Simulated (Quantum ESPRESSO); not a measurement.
Quantum ESPRESSO run on SnP2O7 (Pa-3, 40 atoms in the cell): self-consistent single point

Method of the run: LDA (PZ), GBRV 1.5 ultrasoft (LDA) pseudopotentials (plane waves; Quantum ESPRESSO).

Input:

```fortran
&CONTROL
  calculation = 'scf'
  prefix = 'run'
  outdir = './work'
  pseudo_dir = './'
  tprnfor = .true.
  tstress = .true.
/
&SYSTEM
  ibrav = 0
  nat = 40
  ntyp = 3
  ecutwfc = 40
  ecutrho = 200
  occupations = 'smearing'
  smearing = 'fd'
  degauss = 0.0036749
/
&ELECTRONS
  conv_thr = 1e-10
  mixing_beta = 0.3
/
ATOMIC_SPECIES
Sn   118.7100  sn_lda_v1.4.uspp.F.UPF
P     30.9738  p_lda_v1.5.uspp.F.UPF
O     15.9990  o_lda_v1.2.uspp.F.UPF
ATOMIC_POSITIONS {crystal}
Sn    0.000000000    0.500000000    0.500000000
Sn    0.500000000    0.500000000    0.000000000
Sn    0.500000000    0.000000000    0.500000000
Sn    0.000000000    0.000000000    0.000000000
P     0.389970000    0.110030000    0.889970000
P     0.610030000    0.889970000    0.110030000
P     0.110030000    0.889970000    0.389970000
P     0.889970000    0.110030000    0.610030000
P     0.889970000    0.389970000    0.110030000
P     0.110030000    0.610030000    0.889970000
P     0.610030000    0.610030000    0.610030000
P     0.389970000    0.389970000    0.389970000
O     0.500000000    0.000000000    0.000000000
O     0.000000000    0.000000000    0.500000000
O     0.000000000    0.500000000    0.000000000
O     0.500000000    0.500000000    0.500000000
O     0.948130000    0.218660000    0.093990000
O     0.051870000    0.781340000    0.906010000
O     0.551870000    0.781340000    0.593990000
O     0.448130000    0.218660000    0.406010000
O     0.448130000    0.281340000    0.906010000
O     0.551870000    0.718660000    0.093990000
O     0.051870000    0.718660000    0.406010000
O     0.948130000    0.281340000    0.593990000
O     0.093990000    0.948130000    0.218660000
O     0.906010000    0.051870000    0.781340000
O     0.593990000    0.551870000    0.781340000
O     0.406010000    0.448130000    0.218660000
O     0.906010000    0.448130000    0.281340000
O     0.093990000    0.551870000    0.718660000
O     0.406010000    0.051870000    0.718660000
O     0.593990000    0.948130000    0.281340000
O     0.218660000    0.093990000    0.948130000
O     0.781340000    0.906010000    0.051870000
O     0.781340000    0.593990000    0.551870000
O     0.218660000    0.406010000    0.448130000
O     0.281340000    0.906010000    0.448130000
O     0.718660000    0.093990000    0.551870000
O     0.718660000    0.406010000    0.051870000
O     0.281340000    0.593990000    0.948130000
K_POINTS {automatic}
2 2 2  0 0 0
CELL_PARAMETERS {bohr}
  16.136460195     0.000000000     0.000000000
   0.000000000    16.136460195     0.000000000
   0.000000000     0.000000000    16.136460195
```

Output (repeated stretches shortened):

```
     Message from routine setup:
     using ibrav=0 with symmetry is DISCOURAGED, use correct ibrav instead
     G-vector sticks info
     --------------------
     sticks:   dense  smooth     PW     G-vecs:    dense   smooth      PW
     Sum        4149    3313    925               200597   143665   20863

     bravais-lattice index     =            0
     lattice parameter (alat)  =      16.1365  a.u.
     unit-cell volume          =    4201.6978 (a.u.)^3
     number of atoms/cell      =           40
     number of atomic types    =            3
     number of electrons       =       264.00
     number of Kohn-Sham states=          158
     kinetic-energy cutoff     =      40.0000  Ry
     charge density cutoff     =     200.0000  Ry
     scf convergence threshold =      1.0E-10
     mixing beta               =       0.3000
     number of iterations used =            8  plain     mixing
     Exchange-correlation= SLA  PZ   NOGX NOGC
                           (   1   1   0   0   0   0   0)

     crystal axes: (cart. coord. in units of alat)
               a(1) = (   1.000000   0.000000   0.000000 )
               a(2) = (   0.000000   1.000000   0.000000 )
               a(3) = (   0.000000   0.000000   1.000000 )

     reciprocal axes: (cart. coord. in units 2 pi/alat)
               b(1) = (  1.000000  0.000000  0.000000 )
               b(2) = (  0.000000  1.000000  0.000000 )
               b(3) = (  0.000000  0.000000  1.000000 )

     ./sn_lda_v1.4.uspp.F.UPF
     Pseudo is Ultrasoft + core correction, Zval = 14.0
     Using radial grid of  891 points,  6 beta functions with:
     Q(r) pseudized with  8 coefficients,  rinner =    1.350   1.350   1.350
                                                       1.350   1.350

     ./p_lda_v1.5.uspp.F.UPF
     Pseudo is Ultrasoft + core correction, Zval =  5.0
     Using radial grid of  903 points,  6 beta functions with:
     Q(r) pseudized with  8 coefficients,  rinner =    1.300   1.300   1.300
                                                       1.300   1.300

     ./o_lda_v1.2.uspp.F.UPF
     Pseudo is Ultrasoft + core correction, Zval =  6.0
     Using radial grid of  737 points,  5 beta functions with:
     Q(r) pseudized with  8 coefficients,  rinner =    0.900   0.900   0.900
                                                       0.900   0.900

     atomic species   valence    mass     pseudopotential
     Sn               14.00   118.71000     Sn( 1.00)
     P                 5.00    30.97380     P ( 1.00)
     O                 6.00    15.99900     O ( 1.00)

     24 Sym. Ops., with inversion, found (18 have fractional translation)

   Cartesian axes

     site n.     atom                  positions (alat units)
         1        Sn     tau(   1) = (   0.0000000   0.5000000   0.5000000  )
         2        Sn     tau(   2) = (   0.5000000   0.5000000   0.0000000  )
         3        Sn     tau(   3) = (   0.5000000   0.0000000   0.5000000  )
         4        Sn     tau(   4) = (   0.0000000   0.0000000   0.0000000  )
         5        P      tau(   5) = (   0.3899700   0.1100300   0.8899700  )
         6        P      tau(   6) = (   0.6100300   0.8899700   0.1100300  )
   [... 29 lines left out ...]
        36        O      tau(  36) = (   0.2186600   0.4060100   0.4481300  )
        37        O      tau(  37) = (   0.2813400   0.9060100   0.4481300  )
        38        O      tau(  38) = (   0.7186600   0.0939900   0.5518700  )
        39        O      tau(  39) = (   0.7186600   0.4060100   0.0518700  )
        40        O      tau(  40) = (   0.2813400   0.5939900   0.9481300  )

     number of k points=     4  Fermi-Dirac smearing, width (Ry)=  0.0037
                       cart. coord. in units 2pi/alat
        k(    1) = (   0.0000000   0.0000000   0.0000000), wk =   0.2500000
        k(    2) = (   0.0000000   0.0000000  -0.5000000), wk =   0.7500000
        k(    3) = (   0.0000000  -0.5000000  -0.5000000), wk =   0.7500000
        k(    4) = (  -0.5000000  -0.5000000  -0.5000000), wk =   0.2500000

     Dense  grid:   200597 G-vectors     FFT dimensions: (  80,  80,  80)

     Smooth grid:   143665 G-vectors     FFT dimensions: (  72,  72,  72)

     Initial potential from superposition of free atoms

     starting charge     259.9987, renormalised to     264.0000

     Self-consistent Calculation

     iteration #  1     ecut=    40.00 Ry     beta= 0.30
     Davidson diagonalization with overlap
     ethr =  1.00E-02,  avg # of iterations =  4.8

     total energy              =   -1664.61350183 Ry
     estimated scf accuracy    <       8.54883444 Ry

     iteration #  2     ecut=    40.00 Ry     beta= 0.30
     Davidson diagonalization with overlap
     ethr =  3.24E-03,  avg # of iterations =  2.0

     total energy              =   -1665.65986135 Ry
     estimated scf accuracy    <       0.63069432 Ry

     iteration #  3     ecut=    40.00 Ry     beta= 0.30
     Davidson diagonalization with overlap
     ethr =  2.39E-04,  avg # of iterations =  9.8

     total energy              =   -1665.74247823 Ry
     estimated scf accuracy    <       0.15061553 Ry

   [... 10 blocks of this kind left out ...]

     iteration # 14     ecut=    40.00 Ry     beta= 0.30
     Davidson diagonalization with overlap
     c_bands:  1 eigenvalues not converged
     ethr =  1.93E-12,  avg # of iterations =  6.5

     total energy              =   -1665.75574748 Ry
     estimated scf accuracy    <          1.2E-09 Ry

     iteration # 15     ecut=    40.00 Ry     beta= 0.30
     Davidson diagonalization with overlap
     ethr =  4.54E-13,  avg # of iterations =  3.5

     End of self-consistent calculation

          k = 0.0000 0.0000 0.0000 ( 17845 PWs)   bands (ev):

   -19.2163 -19.2163 -19.2163 -19.0295 -19.0295 -19.0295 -19.0294 -19.0294
   -18.6054 -18.5568 -18.5568 -18.5568 -18.5557 -18.5557 -18.5556 -18.5556
   -18.5556 -18.5519 -18.5519 -18.5519 -18.5220 -18.1703 -18.1703 -18.1703
   [... 17 lines left out ...]

          k = 0.0000 0.0000-0.5000 ( 18016 PWs)   bands (ev):

   -19.1788 -19.1788 -19.1171 -19.1171 -19.0613 -19.0613 -19.0295 -19.0295
   -18.5595 -18.5595 -18.5566 -18.5566 -18.5557 -18.5557 -18.5557 -18.5557
   -18.5551 -18.5551 -18.5519 -18.5519 -18.4357 -18.4357 -18.2253 -18.2253
   [... 17 lines left out ...]

   [... 2 blocks of this kind left out ...]

     the Fermi energy is     2.8575 ev

!    total energy              =   -1665.75574749 Ry
     estimated scf accuracy    <          3.6E-11 Ry
     smearing contrib. (-TS)   =      -0.00000000 Ry
     internal energy E=F+TS    =   -1665.75574749 Ry

     The total energy is F=E-TS. E is the sum of the following terms:
     one-electron contribution =   -1025.49833278 Ry
     hartree contribution      =     642.32308035 Ry
     xc contribution           =    -420.45164707 Ry
     ewald contribution        =    -862.12884799 Ry

     convergence has been achieved in  15 iterations

     Forces acting on atoms (cartesian axes, Ry/au):

     atom    1 type  1   force =     0.00000000    0.00000000    0.00000000
     atom    2 type  1   force =     0.00000000    0.00000000    0.00000000
     atom    3 type  1   force =     0.00000000    0.00000000    0.00000000
     atom    4 type  1   force =    -0.00000000    0.00000000    0.00000000
     atom    5 type  2   force =    -0.00423058    0.00423058   -0.00423058
     atom    6 type  2   force =     0.00423058   -0.00423058    0.00423058
   [... 29 lines left out ...]
     atom   36 type  3   force =     0.03504568    0.00523808   -0.01376188
     atom   37 type  3   force =    -0.03504568    0.00523808   -0.01376188
     atom   38 type  3   force =     0.03504568   -0.00523808    0.01376188
     atom   39 type  3   force =     0.03504568    0.00523808    0.01376188
     atom   40 type  3   force =    -0.03504568   -0.00523808   -0.01376188

     Total force =     0.187377     Total SCF correction =     0.000016

          total   stress  (Ry/bohr**3)                   (kbar)     P=     -151.52
  -0.00103001   0.00000000   0.00000000         -151.52        0.00        0.00
   0.00000000  -0.00103001   0.00000000            0.00     -151.52        0.00
   0.00000000   0.00000000  -0.00103001            0.00        0.00     -151.52

   JOB DONE.
```

The run converged in 15 iterations.

The starting cell comes from a database of computed structures (which also holds hypothetical and non-ambient phases and stackings), without a prior relaxation at this level. Its lattice was rescaled by a random factor within 2.5 % of one. With a pressure of about -15 GPa the cell is away from its equilibrium volume at this level.

Cost on one core of a shared machine: roughly 20 min.
